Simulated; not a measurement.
Structure of amorphous Si30C12N24 (periodic cell): The frame is taken from the quench, at a set temperature of 300 K (mean kinetic temperature of the stretch 345 K), run with the CHGNet potential and a short-range wall. N atoms were pushed apart under 1.9 Å during the dynamics, to hinder bonds among them. The volume is set by the preparation, not predicted. It is a model cell: composition and starting density were chosen by hand, and all elements were melted together. The stretch lasted under a few ps.

```
CELL_PARAMETERS angstrom
      9.19452     0.00000     0.00000
      0.00000     9.19452     0.00000
      0.00000     0.00000     9.19452
ATOMIC_POSITIONS crystal
  Si 0.78883 0.10144 0.64312
  Si 0.98755 0.10071 0.39468
  Si 0.60456 0.66639 0.24706
  Si 0.27273 0.50310 0.86541
  Si 0.51896 0.16776 0.47305
  Si 0.01634 0.42843 0.42398
  Si 0.54961 0.86708 0.57475
  Si 0.73408 0.59898 0.49440
  Si 0.02461 0.70214 0.92965
  Si 0.71816 0.82545 0.98114
  Si 0.81666 0.80617 0.40381
  Si 0.32405 0.69363 0.65826
  Si 0.27519 0.75239 0.13157
  Si 0.31212 0.61424 0.41543
  Si 0.23453 0.23921 0.63508
  Si 0.33743 0.20388 0.96245
  Si 0.70273 0.01919 0.17851
  Si 0.74419 0.53099 0.89831
  Si 0.48035 0.87050 0.33799
  Si 0.39835 0.95573 0.87813
  Si 0.01570 0.48269 0.70271
  Si 0.02921 0.95398 0.18947
  Si 0.43839 0.42883 0.16206
  Si 0.47412 0.66055 0.94766
  Si 0.50028 0.39572 0.74203
  Si 0.94857 0.02691 0.90571
  Si 0.16587 0.45192 0.15441
  Si 0.66611 0.19732 0.92992
  Si 0.92661 0.26385 0.13491
  Si 0.29626 0.14943 0.31030
  C  0.94622 0.50393 0.92411
  C  0.97479 0.06598 0.58436
  C  0.31547 0.56042 0.05732
  C  0.11896 0.03025 0.81029
  C  0.85375 0.96856 0.30162
  C  0.10621 0.08796 0.65763
  C  0.33179 0.31805 0.79678
  C  0.55383 0.36084 0.55227
  C  0.29344 0.27762 0.15714
  C  0.47715 0.52153 0.33806
  C  0.58628 0.47355 0.45660
  C  0.64479 0.64494 0.03943
  N  0.24092 0.05452 0.88612
  N  0.77697 0.66029 0.30896
  N  0.94470 0.27692 0.32162
  N  0.33278 0.17778 0.48871
  N  0.50593 0.09747 0.93041
  N  0.43502 0.57954 0.77469
  N  0.00404 0.09200 0.06668
  N  0.71317 0.77248 0.57229
  N  0.61239 0.04779 0.59582
  N  0.89849 0.51204 0.55379
  N  0.49496 0.06319 0.29056
  N  0.31105 0.77923 0.30967
  N  0.14537 0.02954 0.31065
  N  0.13281 0.53678 0.31661
  N  0.63897 0.37519 0.86401
  N  0.89665 0.83791 0.88897
  N  0.15638 0.62116 0.77742
  N  0.80083 0.11760 0.82798
  N  0.00374 0.41757 0.05065
  N  0.42530 0.85467 0.71033
  N  0.12286 0.37629 0.58000
  N  0.09580 0.79514 0.09892
  N  0.40208 0.81983 0.00306
  N  0.73443 0.20791 0.10394
```

Method: PBE, scalar-relativistic without spin-orbit coupling (plane waves to 420 eV, PAW). Sampling: the zone centre alone; Fermi-Dirac width 0.02 eV; no spin polarisation.

### Question
What static pressure (without the ions' kinetic part) does the frame have on this sampling and cutoff?

### Answer
3.71 GPa

### Question
Predict the force on each atom.

### Answer

| atom | Fx | Fy | Fz |
|---|---|---|---|
| Si1 | 0.12 | -0.11 | 0.25 |
| Si2 | -0.99 | 0.10 | 0.35 |
| Si3 | -0.89 | -0.25 | -2.14 |
| Si4 | 0.00 | -2.07 | 0.00 |
| Si5 | 1.04 | 0.65 | 1.60 |
| Si6 | 0.26 | -0.50 | 0.75 |
| Si7 | 1.25 | 0.82 | 0.41 |
| Si8 | 0.11 | -2.91 | 2.12 |
| Si9 | -0.94 | 1.08 | 0.41 |
| Si10 | -0.02 | 1.14 | -1.56 |
| Si11 | 1.40 | 3.87 | 1.56 |
| Si12 | 0.08 | 1.12 | 0.30 |
| Si13 | -0.85 | -0.18 | -1.28 |
| Si14 | -1.24 | 0.06 | -1.57 |
| Si15 | -0.76 | -0.30 | -0.43 |
| Si16 | 0.30 | -0.71 | 0.31 |
| Si17 | -0.51 | 1.21 | -0.84 |
| Si18 | 0.73 | 0.03 | -0.89 |
| Si19 | -0.41 | -0.05 | -0.26 |
| Si20 | 1.13 | -0.98 | -1.55 |
| Si21 | -0.77 | 0.43 | 0.64 |
| Si22 | 0.23 | -1.20 | -1.81 |
| Si23 | 1.75 | -1.73 | -0.21 |
| Si24 | 1.30 | 0.29 | 0.10 |
| Si25 | 2.83 | 0.28 | -1.57 |
| Si26 | -0.66 | -1.63 | -1.65 |
| Si27 | 0.22 | -1.54 | -0.58 |
| Si28 | -0.18 | 0.83 | 0.42 |
| Si29 | -1.87 | -1.82 | -1.16 |
| Si30 | -0.50 | -1.78 | -1.42 |
| C31 | -0.68 | -0.25 | 0.55 |
| C32 | -1.61 | 0.24 | -1.35 |
| C33 | -1.19 | 0.22 | 0.11 |
| C34 | -1.95 | 2.10 | -4.51 |
| C35 | 1.00 | 1.23 | -0.34 |
| C36 | 0.60 | -1.47 | 5.71 |
| C37 | -2.12 | 0.30 | 1.15 |
| C38 | 0.85 | -1.93 | -0.49 |
| C39 | -0.96 | 0.65 | -0.39 |
| C40 | 1.25 | -0.32 | -0.05 |
| C41 | -0.99 | 1.48 | 0.44 |
| C42 | 0.35 | -0.38 | 1.04 |
| N43 | 2.78 | -0.47 | 1.51 |
| N44 | 0.62 | -2.07 | 0.83 |
| N45 | 1.28 | 0.80 | 0.74 |
| N46 | 0.24 | -0.05 | -0.76 |
| N47 | -0.59 | 1.66 | 0.51 |
| N48 | 0.09 | 0.24 | 0.60 |
| N49 | -0.91 | 1.54 | 1.06 |
| N50 | 1.50 | -0.33 | -1.29 |
| N51 | 0.35 | 0.70 | -1.00 |
| N52 | -0.39 | 0.75 | -0.62 |
| N53 | 0.20 | -0.13 | 0.46 |
| N54 | 0.80 | 0.12 | 0.62 |
| N55 | 0.54 | 1.18 | 0.81 |
| N56 | 0.70 | -0.47 | 1.55 |
| N57 | -0.04 | -1.37 | 0.70 |
| N58 | -0.66 | -0.32 | 1.40 |
| N59 | -0.52 | 2.05 | -1.18 |
| N60 | 0.15 | 0.02 | 0.12 |
| N61 | 0.54 | -0.26 | 0.01 |
| N62 | -2.00 | 0.22 | 1.05 |
| N63 | -0.68 | 1.05 | -0.14 |
| N64 | -0.01 | -0.56 | -0.89 |
| N65 | -1.73 | 0.55 | 0.66 |
| N66 | 1.02 | -0.84 | 1.10 |
(forces in eV/Å)
